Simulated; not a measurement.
# Ti on the (0001) surface of 4H silicon carbide (H on every top atom; a constructed slab, bottom: 1 H on 1 bottom sites), one in a cell of 33 Å², started at the site 'bridge H-H (span 3.1 Å)'

Host crystal: 4H silicon carbide, with a band gap (PBE, scalar-relativistic without spin-orbit coupling).

These are PBE (plane waves to 420 eV, PAW) values and carry that method's errors.

Model: 41-atom slab, 10.8 Å thick at the start with caps and adatoms under the adsorbate (thin: gaps and levels are the slab's own), 4x4x1 mesh, Fermi-Dirac 0.01 eV, dipole correction, 20 atoms held, the rest relaxed; start symmetry kept, larger cells not searched; spin-polarised, ending with about 3.6 μB a cell, a value that depends on the mesh; orders that need a larger cell were not tried, no spin-orbit, no U, no dispersion correction. By band count the slab has no gap on its mesh: its bands overlap. At the end it is bonded to 3 H + 3 Si. In PBE this state lies 0.61 eV over the lowest of the starts that converged ('hollow H-H-H over C at depth 2.1 Å').

The adsorption energy against an atom of hcp Ti is 4.16 eV and the work function of the top face is 3.05 eV. The change of the step from the bottom to the top vacuum level, against the clean slab is -0.56 eV and the energy released by relaxation is 0.37 eV. The height of the binding atom over the mean of the host atoms within 0.3 Å of the top one comes out as 0.672 Å and the nearest host atoms of the binding atom is H at 1.95 Å, H at 1.95 Å, H at 1.95 Å. The largest move of a host atom is 0.07 Å, the note is in the relaxation the adsorbate left its starting site by 0.9 Å and the cost is around 30 core-minutes (rough).

A negative adsorption energy means that the adsorbate is more stable on the surface than in its reference.
